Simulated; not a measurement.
Base system: NaCl in the rock salt structure (space group Fm-3m, No. 225; a = 5.6955 Å). Axes: x, y, z lie along the cube axes.

Method: PBE, PAW, 420 eV (scalar-relativistic without spin-orbit coupling).

Modification: every lattice vector is stretched by 1.50 %, atoms relaxed at fixed cell.

**Question.** Predict the stress tensor and what it implies for the stiffness.

**Answer.** Stress of the strained cell less that of the base (GPa, compression positive):
```
  -0.95    0.00    0.00
   0.00   -0.95    0.00
   0.00    0.00   -0.95
```

Then B = −ΔP/(ΔV/V₀) with ΔV/V₀ = 0.0457 gives secant stiffness values (nonlinear terms included at this strain): B ≈ 21 GPa.

Stability against distortions was not tested.
